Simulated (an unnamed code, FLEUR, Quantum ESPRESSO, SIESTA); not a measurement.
## BaF₂ (Fm-3m, 3 atoms in the cell) computed with different codes at matched settings

Self-consistent single point.

```
CELL_PARAMETERS angstrom
      0.00000     3.15645     3.15645
      3.15645     0.00000     3.15645
      3.15645     3.15645     0.00000
ATOMIC_POSITIONS crystal
  Ba 0.00000 0.00000 0.00000
  F  0.25000 0.25000 0.25000
  F  0.75000 0.75000 0.75000
```

Shared settings, as the unnamed code writes them: kpoints.mp_grid.grid = 5 5 5; magnetization.spin_orbit = true; scf.occupations.method = fixed. Potentials and cutoffs stand in the table.

```csv
code,model,pressure (GPa),gap on the mesh (eV),cutoff
SIESTA,"GGA PBE with spin-orbit coupling, numerical atomic orbitals DZP, PseudoDojo PBE fully relativistic norm-conserving potentials (rewritten from UPF to PSML)",–,5.697,grid 300 Ry
Quantum ESPRESSO,"PBE, spin-orbit coupling, PseudoDojo fully relativistic norm-conserving (PBE) pseudopotentials",-1.71,6.597,85 Ry
FLEUR,"PBE, all-electron FLAPW (FLEUR), scalar-relativistic valence with spin-orbit coupling in second variation",–,6.657,Kmax 4.6 1/bohr
unnamed code,"PBE with spin-orbit coupling, default PAW files",-1.96,6.579,default
```

A dash marks a value that a program does not give, or that is left out as unsure.

Gaps are read on the mesh. The unnamed code's pressure in the table leaves out the Pulay correction for its finite plane-wave basis; with it, the pressure is -1.59 GPa. The spread in pressure below is taken from the uncorrected value.

The spread over the programs that give each value: pressure within 0.25 GPa; gap on the mesh within 0.960 eV.

SIESTA uses small atom-centred bases, whose incompleteness enters pressures, forces and empty levels differently from a plane-wave cutoff. FLEUR treats all electrons, but the usual bases taken here (sphere radii, linearisation, local orbitals, empty states) were not tested for convergence, so the values are no reference for the others. In the gap, SIESTA (by 0.891) lies more than 0.12 eV from the median of the plane-wave programs.

The starting cell comes from a database of computed structures (which also holds hypothetical and non-ambient phases and stackings), without a prior relaxation at this level. Its lattice was rescaled by a random factor within 2.5 % of one.

Keys are those of the unnamed code.
